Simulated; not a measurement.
Start from Ga$_{2}$O$_{3}$ (space group C2/m, No. 12).

```yaml
crystal:
  lattice:
    - [6.22799, -1.54164, 0.00000]
    - [6.22799, 1.54164, 0.00000]
    - [-1.39171, 0.00000, 5.71014]
  atoms:
    - { symbol: Ga, position: [0.08990, 0.08990, 0.79472] }
    - { symbol: Ga, position: [0.91010, 0.91010, 0.20528] }
    - { symbol: Ga, position: [0.65849, 0.65849, 0.31418] }
    - { symbol: Ga, position: [0.34151, 0.34151, 0.68582] }
    - { symbol: O, position: [0.16348, 0.16348, 0.10915] }
    - { symbol: O, position: [0.83652, 0.83652, 0.89085] }
    - { symbol: O, position: [0.17370, 0.17370, 0.56434] }
    - { symbol: O, position: [0.82630, 0.82630, 0.43566] }
    - { symbol: O, position: [0.49601, 0.49601, 0.25670] }
    - { symbol: O, position: [0.50399, 0.50399, 0.74330] }
```

Cartesian axes are those of the cell as printed.

(Cell as relaxed with PBE.)

Levels (PAW, earlier PAW set): PBE (420 eV, no spin-orbit coupling); PBEsol (420 eV, no spin-orbit coupling).

Each level relaxes its own structure.

```
base                  PBE    PBEsol
---------------  --------  --------
volume per atom  10.96 Å³  10.56 Å³
band gap          2.01 eV   2.22 eV
```

Now apply this change: the symmetric strain tensor [-0.0195 -0.0002 -0.0022; -0.0002 0.0062 0.0104; -0.0022 0.0104 0.0048], atoms relaxed at fixed cell.

```tsv
quantity	PBE	PBEsol
smallest direct gap	2.12 eV	(withheld)
shift of the gap caused by the change	+0.07 eV	(withheld)
stress (xx, yy, zz, yz, xz, xy; compression positive)	(2.93, 0.09, 0.52, -0.98, -0.14, -0.28) GPa	(withheld)
energy relative to the base (free energy F)	+2.5 meV/atom	(withheld)
band gap	2.08 eV	(withheld)
```

What does PBEsol give?


- smallest direct gap, PBEsol: 2.32 eV
- shift of the gap caused by the change, PBEsol: +0.07 eV
- stress (xx, yy, zz, yz, xz, xy; compression positive), PBEsol: (2.99, -0.04, 0.64, -1.18, -0.17, -0.33) GPa
- energy relative to the base (free energy F), PBEsol: +2.6 meV/atom
- band gap, PBEsol: 2.30 eV

PBE's smallest direct gap lies 0.20 eV below PBEsol's; PBE's band gap lies 0.213 eV below PBEsol's; the two agree on the shift of the gap caused by the change. Neither level is exact; PBEsol is the comparison here, not a measurement.

Stability against distortions was not tested.
